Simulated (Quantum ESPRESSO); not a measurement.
Worked example: self-consistent single point of Eu (Im-3m, 1 atom in the cell) in Quantum ESPRESSO.

Method of the run: PBE, SSSP 1.1.2 precision (PBE) pseudopotentials (plane waves; Quantum ESPRESSO).

The change in words: lattice scaled by 0.98; ecutwfc: 50 Ry → 78 Ry; ecutrho: 400 Ry → 624 Ry; potentials: SSSP 1.1.2 precision (PBE). Reference geometry:
```
Eu
1.0
   -2.27855     2.27855     2.27855
    2.27855    -2.27855     2.27855
    2.27855     2.27855    -2.27855
Eu
1
Cartesian
  0.00000   0.00000   0.00000
```
Moments meant for the start (each program seeds them in its own way; μB, in the order of the atoms Eu): 7.0.

Reference input (self-consistent single point, DFT, PBE, plane waves, SSSP 1.1.2 efficiency (PBE) pseudopotentials): ecutwfc = 50 Ry; ecutrho = 400 Ry; occupations = smearing; smearing = gauss; degauss = 0.0073499 Ry; nspin = 2; potentials = {Eu: Eu.GGA-PBE-paw-v1.0.UPF}; K_POINTS = automatic 4 4 4 0 0 0; conv_thr = 1e-11 Ry; mixing_beta = 0.5. This run's input differs from it in these lines:

```diff
@@ -12,4 +12,4 @@
   ntyp = 1
-  ecutwfc = 50
-  ecutrho = 400
+  ecutwfc = 78
+  ecutrho = 624
   occupations = 'smearing'
@@ -27,5 +27,5 @@
 CELL_PARAMETERS {angstrom}
-  -2.278550000     2.278550000     2.278550000
-   2.278550000    -2.278550000     2.278550000
-   2.278550000     2.278550000    -2.278550000
+  -2.232979000     2.232979000     2.232979000
+   2.232979000    -2.232979000     2.232979000
+   2.232979000     2.232979000    -2.232979000
 ATOMIC_POSITIONS {angstrom}
```

The potential file is the same in both runs (Eu.GGA-PBE-paw-v1.0.UPF): for Eu, the efficiency and precision sets differ here only in the cutoffs.

Output (repeated stretches shortened):

```
     Self-consistent Calculation

     iteration #  1     ecut=    78.00 Ry     beta= 0.50

     total energy              =    -641.15647957 Ry
     estimated scf accuracy    <       1.45170010 Ry

     total magnetization       =     6.61 Bohr mag/cell
     absolute magnetization    =     6.61 Bohr mag/cell

     iteration #  2     ecut=    78.00 Ry     beta= 0.50

     total energy              =    -640.56510014 Ry
     estimated scf accuracy    <      23.51325282 Ry

     total magnetization       =     1.11 Bohr mag/cell
     absolute magnetization    =     1.11 Bohr mag/cell

     iteration #  3     ecut=    78.00 Ry     beta= 0.50

   [... lines left out ...]

   [... 95 blocks of this kind left out ...]

     iteration # 99     ecut=    78.00 Ry     beta= 0.50

     total energy              =    -642.74158701 Ry
     estimated scf accuracy    <       0.43591543 Ry

     total magnetization       =     7.01 Bohr mag/cell
     absolute magnetization    =     7.01 Bohr mag/cell

     iteration #100     ecut=    78.00 Ry     beta= 0.50

     total energy              =    -642.68634713 Ry
     estimated scf accuracy    <       1.25100674 Ry

     total magnetization       =     6.51 Bohr mag/cell
     absolute magnetization    =     6.51 Bohr mag/cell
     End of self-consistent calculation

     convergence NOT achieved after 100 iterations: stopping

   JOB DONE.
```

The run ended unconverged after 100 iterations.  The full log also holds: “c_bands:  2 eigenvalues not converged”. The full log also holds: “c_bands:  1 eigenvalues not converged”.

The starting cell has typed, rounded lattice constants, without a prior relaxation at this level. Its lattice was rescaled by up to half a per cent. For this run, on top of that: lattice scaled by 0.98. Spin-orbit coupling is off.

Cost on one core of a shared machine: roughly 10 min.
